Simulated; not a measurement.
**MoSe2: response to strain**

The reference is MoSe2 in the 2H-MoS2 type structure (space group P6_3/mmc, No. 194; a = 3.305 Å, c = 13.091 Å; layered, stacked along the Cartesian z axis). Axes: x lies along a and z along c of the hexagonal cell.

Strains are applied to the cell and any free atomic positions relax.

Calculations: r2SCAN+rVV10/PAW, scalar-relativistic without spin-orbit coupling, earlier PAW set.

Candidates:
(a) uniaxial strain ε_zz = +1.13 %
(b) strain tensor (xx, yy, zz, yz, xz, xy) = (−0.41, −0.85, −0.51, +0.58, +1.64, −0.64) %
(c) strain tensor (xx, yy, zz, yz, xz, xy) = (+1.04, +0.63, +0.43, −1.22, +0.21, −0.57) %

Question: Order them by largest internal atomic displacement, highest first.

Answer: (b) strain tensor (xx, yy, zz, yz, xz, xy) = (−0.41, −0.85, −0.51, +0.58, +1.64, −0.64) % (0.082 Å), (c) strain tensor (xx, yy, zz, yz, xz, xy) = (+1.04, +0.63, +0.43, −1.22, +0.21, −0.57) % (0.054 Å), (a) uniaxial strain ε_zz = +1.13 % (0.017 Å)

No phonon test of stability was made.
